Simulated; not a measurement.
## MoS2 under a change: S → Se

Consider MoS$_{2}$ in the 2H-MoS2 type structure (space group P6_3/mmc, No. 194; a = 3.1730 Å, c = 12.4366 Å; layered, stacked along the Cartesian z axis).

One thing is altered: every S is replaced by Se; the structure is relaxed again.

Calculations: plane-wave PAW DFT at the r2SCAN+rVV10 level (unnamed code 500 eV), no SOC. Γ-centred 11×11×3 mesh, Fermi–Dirac width 0.05 eV, for the changed cell.

```tsv
quantity	base	changed	shift
volume per atom	18.07 Å³	20.64 Å³	+2.57 Å³
lattice parameter a	3.173 Å	3.305 Å	+0.132 Å
c/a ratio	3.920	3.961	+0.041
shortest interatomic distance	2.403 Å	2.528 Å	+0.1242 Å
band gap	1.01 eV	0.98 eV	-0.03 eV
smallest direct gap	1.74 eV	1.49 eV	-0.25 eV
width of the top valence band	1.68 eV	1.38 eV	-0.30 eV
hole mass	0.87 mₑ along c, 0.69 mₑ across (at Γ)	1.2 mₑ along c, 0.83 mₑ across (at Γ)	–
valence-band top at Γ (three highest levels, from the VBM)	0.00, -1.13, -1.36 eV	0.00, -0.98, -1.03 eV	–
```

Final structure:

```yaml
crystal:
  lattice:
    - [3.30542, 0.00000, 0.00000]
    - [-1.65271, 2.86257, 0.00000]
    - [0.00000, 0.00000, 13.09130]
  atoms:
    - { symbol: Mo, position: [0.33333, 0.66667, 0.25000] }
    - { symbol: Mo, position: [0.66667, 0.33333, 0.75000] }
    - { symbol: Se, position: [0.33333, 0.66667, 0.62340] }
    - { symbol: Se, position: [0.66667, 0.33333, 0.12340] }
    - { symbol: Se, position: [0.66667, 0.33333, 0.37660] }
    - { symbol: Se, position: [0.33333, 0.66667, 0.87660] }
```

Masses are band curvatures over ±0.01 Å⁻¹ around the edge. Gaps are Kohn–Sham eigenvalue differences; semilocal functionals usually give less than the measured gap. Whether these cells are dynamically stable was not tested.
